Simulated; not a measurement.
Structure of liquid or glassy (it is in mid-quench) Si₅₁N₅₄ (periodic cell): The frame is taken from the quench, at a set temperature of 1485 K (mean kinetic temperature of the ramp that ends there 1597 K), run with the CHGNet potential and a short-range wall. N atoms were pushed apart under 1.9 Å during the dynamics, to hinder bonds among them. The volume is set by the preparation, not predicted. It is a model cell: composition and starting density were chosen by hand, and all elements were melted together. Formal charges leave 42 electrons over. Levels lie close to the Fermi energy in this frame, and no moments were tried. The stretch lasted under a few ps.

```
N18Si17
1.0
   10.55585     0.00000     0.00000
    0.00000    10.55585     0.00000
    0.00000     0.00000    10.55585
Si N
51 54
Direct
  0.69849   0.50992   0.67741
  0.18448   0.84514   0.80033
  0.62421   0.69102   0.08589
  0.11121   0.49167   0.03266
  0.79146   0.70954   0.88109
  0.29493   0.05170   0.14193
  0.58195   0.34097   0.50888
  0.29080   0.03771   0.65548
  0.68122   0.00624   0.00921
  0.52654   0.64944   0.48510
  0.72952   0.16071   0.28079
  0.65212   0.41484   0.23853
  0.82875   0.21351   0.03298
  0.43491   0.44468   0.68510
  0.01106   0.40917   0.53728
  0.81277   0.44022   0.96972
  0.32572   0.40112   0.97673
  0.95142   0.24406   0.39248
  0.94261   0.41360   0.24097
  0.95688   0.63222   0.33211
  0.26249   0.73246   0.60945
  0.65809   0.63357   0.26677
  0.63266   0.90182   0.45382
  0.75647   0.26866   0.72740
  0.99079   0.62928   0.71743
  0.84835   0.81144   0.15520
  0.20353   0.38599   0.25851
  0.43471   0.61752   0.21340
  0.94195   0.93789   0.98609
  0.56766   0.06242   0.62565
  0.74347   0.77785   0.62331
  0.19798   0.66234   0.43340
  0.47263   0.32280   0.15628
  0.52209   0.11853   0.33573
  0.40882   0.12863   0.88955
  0.58916   0.41460   0.89274
  0.03601   0.13419   0.65821
  0.81967   0.48869   0.45304
  0.19375   0.13391   0.39891
  0.41659   0.86611   0.00318
  0.01036   0.79989   0.45696
  0.88851   0.99678   0.48592
  0.37953   0.65593   0.87503
  0.01209   0.07128   0.17514
  0.36540   0.89649   0.42398
  0.32010   0.41076   0.47098
  0.24698   0.73929   0.18441
  0.12392   0.12086   0.92814
  0.21359   0.44207   0.74609
  0.77502   0.96676   0.76781
  0.03673   0.67644   0.96817
  0.43059   0.30567   0.87432
  0.16890   0.36775   0.91829
  0.68802   0.35846   0.63328
  0.50430   0.94993   0.35702
  0.09605   0.94180   0.89816
  0.50349   0.73580   0.97344
  0.97555   0.51547   0.96697
  0.32077   0.36009   0.64945
  0.68659   0.63236   0.56222
  0.72150   0.59113   0.97835
  0.08643   0.70978   0.81826
  0.43250   0.03706   0.73010
  0.28440   0.12284   0.99057
  0.25044   0.28115   0.41030
  0.20997   0.87941   0.64644
  0.89419   0.00008   0.64610
  0.90621   0.75536   0.99622
  0.17427   0.13106   0.71057
  0.32776   0.88809   0.13063
  0.32033   0.38141   0.16320
  0.98047   0.15110   0.01869
  0.67533   0.11332   0.74498
  0.61999   0.90299   0.60950
  0.25114   0.52740   0.36782
  0.91606   0.26935   0.63609
  0.69109   0.38505   0.39242
  0.91160   0.73775   0.58915
  0.42749   0.14385   0.19448
  0.84475   0.58671   0.76762
  0.40903   0.73757   0.53087
  0.16857   0.10309   0.23190
  0.71696   0.12047   0.10513
  0.28932   0.01537   0.47843
  0.23422   0.80655   0.34379
  0.55993   0.52537   0.77014
  0.06395   0.49872   0.68348
  0.53587   0.18098   0.51447
  0.82468   0.30289   0.88651
  0.98726   0.91221   0.16305
  0.13876   0.65829   0.09621
  0.07688   0.38561   0.15736
  0.52795   0.00623   0.96682
  0.81857   0.72273   0.28707
  0.75538   0.03101   0.40639
  0.31596   0.81252   0.89059
  0.80966   0.36439   0.13133
  0.82233   0.00202   0.92467
  0.33262   0.59246   0.72751
  0.50611   0.70258   0.32638
  0.72323   0.85502   0.07550
  0.48416   0.47896   0.52404
  0.73134   0.82833   0.78494
  0.88997   0.15102   0.26914
  0.05445   0.13296   0.47047
```

The numbers are results of PBE, scalar-relativistic without spin-orbit coupling (plane waves to 420 eV, PAW), not measurements. Sampling: the zone centre alone; Fermi-Dirac width 0.1 eV; no spin polarisation. One k-point is coarse where levels lie close to the Fermi energy, as here: forces can move by some tenths of an eV/Å on a denser mesh.

What static pressure (without the ions' kinetic part) does the frame have on this sampling and cutoff?

50.5 kbar

Which atoms bear the largest forces, and how large is the r.m.s. force component?

Si24 (10.39 eV/Å along [0.60, -0.68, 0.41]), Si50 (10.27 eV/Å along [0.26, 0.96, -0.14]), Si37 (9.02 eV/Å along [-0.91, 0.16, -0.39]), Si14 (8.65 eV/Å along [0.63, 0.71, 0.31]), N103 (8.02 eV/Å along [-0.06, -0.99, 0.12]), N59 (7.58 eV/Å along [-0.85, -0.36, -0.39]), Si29 (7.53 eV/Å along [0.93, -0.36, 0.05]), Si3 (7.49 eV/Å along [0.04, 0.17, -0.99]). The r.m.s. component is 2.31 eV/Å.
